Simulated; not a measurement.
Take MoS$_{2}$ in the 2H-MoS2 type structure (space group P6_3/mmc, No. 194; a = 3.1494 Å, c = 12.0915 Å; layered, stacked along the Cartesian z axis) as the base.

(Cell as relaxed with PBE-D3(BJ).)

Levels (PAW, earlier PAW set): PBE-D3(BJ) (420 eV, without spin-orbit coupling); r2SCAN+rVV10 (500 eV, scalar-relativistic without spin-orbit coupling).

Each level relaxes its own structure.

| base | PBE-D3(BJ) | r2SCAN+rVV10 |
|---|---|---|
| volume per atom | 17.31 Å³ | 18.08 Å³ |
| lattice parameter a | 3.149 Å | 3.173 Å |
| band gap | 0.78 eV | 1.01 eV |

Modification: every Mo is replaced by Te; the structure is relaxed again.

```json
[
 {"quantity": "electron mass", "PBE-D3(BJ)": "0.36 mₑ along c, 0.53 mₑ across (at K)", "r2SCAN+rVV10": "?"},
 {"quantity": "volume per atom", "PBE-D3(BJ)": "23.97 Å³", "r2SCAN+rVV10": "?"},
 {"quantity": "gap character", "PBE-D3(BJ)": "indirect, K–Γ (53 % along) → K", "r2SCAN+rVV10": "?"},
 {"quantity": "band gap", "PBE-D3(BJ)": "0.29 eV", "r2SCAN+rVV10": "?"}
]
```

**Question.** Given the PBE-D3(BJ) results, estimate those of r2SCAN+rVV10.

**Answer.** 
- electron mass, r2SCAN+rVV10: 0.41 mₑ along c, 0.53 mₑ across (at K)
- volume per atom, r2SCAN+rVV10: 24.69 Å³
- gap character, r2SCAN+rVV10: indirect, K–Γ (53 % along) → K
- band gap, r2SCAN+rVV10: 0.51 eV

PBE-D3(BJ)'s volume per atom lies 0.72 Å³ below r2SCAN+rVV10's (2.9 %); PBE-D3(BJ)'s band gap lies 0.22 eV below r2SCAN+rVV10's; the two agree on the gap character. Neither level is exact; r2SCAN+rVV10 is the comparison here, not a measurement.

With Te present, leaving out spin-orbit coupling can change the band edges. Effective masses come from finite differences of ±0.01 Å⁻¹. No phonon test of stability was made. As relaxed here, TeS2 is a hypothetical phase, not in the database extracts checked. A zero or small gap of TeS2 can be the functional's error rather than a property of the material.
